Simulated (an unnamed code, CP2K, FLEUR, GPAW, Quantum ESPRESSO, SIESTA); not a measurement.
**TiSi2 (Cmcm, 6 atoms in the cell) computed with different codes at matched settings**

Self-consistent single point.

```
TiSi2
1.0
    1.79776    -6.88433     0.00000
    1.79776     6.88433     0.00000
    0.00000     0.00000     3.63113
Ti Si
2 4
Direct
  0.89688   0.10312   0.75000
  0.10312   0.89688   0.25000
  0.55825   0.44175   0.75000
  0.44175   0.55825   0.25000
  0.24969   0.75031   0.75000
  0.75031   0.24969   0.25000
```

All programs got the same cell, k-point mesh and kind of occupations (in the unnamed code's words: kpoints.mp_grid.grid = 7 7 7; scf.occupations.method = fermi_dirac; scf.occupations.width = 0.0073 Ry); potentials, basis and cutoffs are each program's usual ones.

```tsv
code	model	pressure (GPa)	largest force (eV/Å)	k-points	cutoff
SIESTA	GGA PBE, numerical atomic orbitals TZP, PseudoDojo PBE standard norm-conserving potentials (rewritten from UPF to PSML)	-5.38	0.175	172	grid 350 Ry
Quantum ESPRESSO	PBE, SSSP 1.1.2 efficiency (PBE) pseudopotentials	-5.23	0.131	64	50 Ry
CP2K	PBE, GPW, DZVP-MOLOPT-SR-GTH basis, GTH-PBE potentials (GTH_POTENTIALS)	-4.79	0.159	172	grid 600 Ry
unnamed code	PBE, default PAW files	-5.26	0.131	64	default
FLEUR	PBE, all-electron FLAPW (FLEUR), scalar-relativistic valence	–	0.133	64	Kmax 4 1/bohr
GPAW	PBE, GPAW PAW datasets PBE (gpaw-data 1.0.1)	-4.78	0.128	64	800 eV
```

Size of the force on each atom (eV/Å): Sizes of forces hide their directions.

```
code                Ti1    Ti2    Si3    Si4    Si5    Si6
----------------  -----  -----  -----  -----  -----  -----
SIESTA            0.175  0.175  0.140  0.140  0.003  0.003
Quantum ESPRESSO  0.131  0.131  0.017  0.017  0.003  0.003
CP2K              0.159  0.159  0.016  0.016  0.001  0.001
unnamed           0.131  0.131  0.018  0.018  0.003  0.003
FLEUR             0.133  0.133  0.028  0.028  0.003  0.003
GPAW              0.128  0.128  0.032  0.032  0.003  0.003
```

A dash marks a value that a program does not give, or that is left out as unsure.

The spread over the programs that give each value: pressure within 0.60 GPa; largest force within 0.047 eV/Å.

The starting cell comes from a database of computed structures (which also holds hypothetical and non-ambient phases and stackings), without a prior relaxation at this level. Its lattice was rescaled by a random factor within 2.5 % of one. On the unnamed code's run: Spin polarisation is off. In the base run, with a pressure of about -5 GPa the cell is away from its equilibrium volume at this level.

Question: Why do the programs differ, and what cannot be compared?

Answer: Differences of this kind can come from the potentials, where these differ, and from what each basis and cutoff leave unconverged. The zero of total energies and Fermi levels follows the potentials and each program's conventions, so they are not compared here. SIESTA and CP2K use small atom-centred bases, whose incompleteness enters pressures, forces and empty levels differently from a plane-wave cutoff. FLEUR treats all electrons, but the usual bases taken here (sphere radii, linearisation, local orbitals, empty states) were not tested for convergence, so the values are no reference for the others. The unnamed code's pressure is given at a fixed set of plane waves, as the other plane-wave codes print theirs. The unnamed code's smearing width was typed in Ry to four decimals, so it matches the others to a few per cent. The programs reduce the same mesh by symmetry to different extents, which changes the work and not the result. In the force vectors, SIESTA (by 0.121) lies more than 0.08 eV/Å from the median of the plane-wave programs.

Left out of this page: ABINIT (stopped by limits of time or memory); Elk (not drawn, or without a comparable value).

The unnamed code is a quantum-chemistry and plane-wave program.

Keys are those of the unnamed code.
